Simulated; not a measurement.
Consider the formation energy of the neutral Be_N in AlN (wurtzite, P6₃mc). Reaction: Be (hcp) + 36 AlN (wurtzite) → cell A + 1/2 N2 (gas).

Cell A: a supercell of 72 sites of AlN (wurtzite, P6₃mc) with Be on a N site (4 Al at 2.12–2.16 Å); an odd number of electrons; spin state with PBE: net moment 3.0 μB a cell, k-point mesh 3×3×2.
```
CELL_PARAMETERS angstrom
      9.38928     0.00000     0.00000
     -4.69464     8.13136     0.00000
      0.00000     0.00000    10.03480
ATOMIC_POSITIONS crystal
  Al 0.22349 0.11163 0.25013
  Al 0.11215 0.22274 0.49970
  N  0.21866 0.10665 0.44098
  N  0.11139 0.22236 0.19218
  Al 0.21871 0.10915 0.75186
  Al 0.11023 0.22178 0.00165
  N  0.21889 0.10957 0.94052
  N  0.11097 0.22215 0.69046
  Al 0.22349 0.44519 0.25013
  Al 0.11154 0.55641 0.50065
  N  0.21866 0.44534 0.44098
  N  0.11113 0.55560 0.19158
  Al 0.21871 0.44290 0.75186
  Al 0.11113 0.55560 0.00183
  N  0.21889 0.44265 0.94052
  N  0.11140 0.55614 0.69096
  Al 0.22222 0.77778 0.25036
  Al 0.11154 0.88846 0.50065
  N  0.22222 0.77778 0.44143
  N  0.11113 0.88887 0.19158
  Al 0.22222 0.77778 0.75131
  Al 0.11113 0.88887 0.00183
  N  0.22222 0.77778 0.94169
  N  0.11140 0.88860 0.69096
  Al 0.55481 0.11163 0.25013
  Al 0.43502 0.20338 0.50923
  N  0.55466 0.10665 0.44098
  N  0.44133 0.21599 0.18104
  Al 0.55710 0.10915 0.75186
  Al 0.44233 0.21800 0.99180
  N  0.55735 0.10957 0.94052
  N  0.44162 0.21658 0.69817
  Al 0.55556 0.44444 0.21227
  Al 0.43502 0.56498 0.50923
  Be 0.55556 0.44444 0.42785
  N  0.44133 0.55867 0.18104
  Al 0.55556 0.44444 0.74351
  Al 0.44233 0.55767 0.99180
  N  0.55556 0.44444 0.93968
  N  0.44162 0.55838 0.69817
  Al 0.55481 0.77651 0.25013
  Al 0.44359 0.88846 0.50065
  N  0.55466 0.78134 0.44098
  N  0.44440 0.88887 0.19158
  Al 0.55710 0.78129 0.75186
  Al 0.44440 0.88887 0.00183
  N  0.55735 0.78111 0.94052
  N  0.44386 0.88860 0.69096
  Al 0.88889 0.11111 0.25181
  Al 0.77726 0.22274 0.49970
  N  0.88889 0.11111 0.44169
  N  0.77764 0.22236 0.19218
  Al 0.88889 0.11111 0.75000
  Al 0.77822 0.22178 0.00165
  N  0.88889 0.11111 0.94122
  N  0.77785 0.22215 0.69046
  Al 0.88837 0.44519 0.25013
  Al 0.79662 0.56498 0.50923
  N  0.89335 0.44534 0.44098
  N  0.78401 0.55867 0.18104
  Al 0.89085 0.44290 0.75186
  Al 0.78200 0.55767 0.99180
  N  0.89043 0.44265 0.94052
  N  0.78342 0.55838 0.69817
  Al 0.88837 0.77651 0.25013
  Al 0.77726 0.88785 0.49970
  N  0.89335 0.78134 0.44098
  N  0.77764 0.88861 0.19218
  Al 0.89085 0.78129 0.75186
  Al 0.77822 0.88977 0.00165
  N  0.89043 0.78111 0.94052
  N  0.77785 0.88903 0.69046
```

Reference: Be (hcp, P6₃/mmc), 2 atoms in the cell, k-point mesh 30×30×16 on the run's own vectors. Conventional cell: a = 2.2641 Å, b = 2.2641 Å, c = 3.5626 Å, α = 90.00°, β = 90.00°, γ = 120.00°.

Reference: AlN (wurtzite, P6₃mc), 72 atoms in the cell, the relaxed perfect crystal repeated, atoms not moved again, k-point mesh 3×3×2 on the run's own vectors.

Reference: an isolated N2 molecule (singlet) in a box of 11 × 11 × 13 Å.

Plane-wave PAW calculations with the program, its PAW set soft_1, cutoff 420 eV. The structures are at rest with PBE, within the held lattices; other levels are single points on them. HSE06 runs on coarser k-point meshes, mended by the PBE difference between the two meshes. Some cells are metallic or hold partly filled levels, where a hybrid on a coarse mesh is less sure. Neutral cells; Fermi-Dirac smearing of at most 0.10 eV in the solids, energies taken to zero width. The lattices are those relaxed with PBE, so at other levels the solids can be strained, which adds to the spread. Larger cells are relaxed from a start prepared with the learned potential CHGNet, on a coarser mesh till forces fall under 0.03 eV/Å, which some starts already meet. A dispersion term (D3(BJ), or D4 for r2SCAN) was computed beside these levels and is taken off wherever the name lacks it. Space groups of crystals are read within 0.01 Å. No zero-point or thermal terms. No structure search was made; lower ones may exist. No search over spin orders was made beyond those shown. No correction for cell size. Mesh and cell size may move defect energies by 0.1 eV or more. The value holds for the reservoirs listed; other chemical potentials shift it. Cell A has symmetry P3m1 within 0.02 Å and got no random move, so less symmetric positions, which may lie lower, weren't tried.

Q: Estimate the value that PBE returns for this input.

A: 9.13 eV, for Be (hcp) + 36 AlN (wurtzite) → cell A + 1/2 N2 (gas).

Q: What do the other levels give, and how wide is the spread?

A: 
| Functional | value (eV) | less PBE |
|---|---|---|
| HSE06 | 9.37 | 0.24 |

The levels shown span 0.24 eV, from PBE (9.13) to HSE06 (9.37).
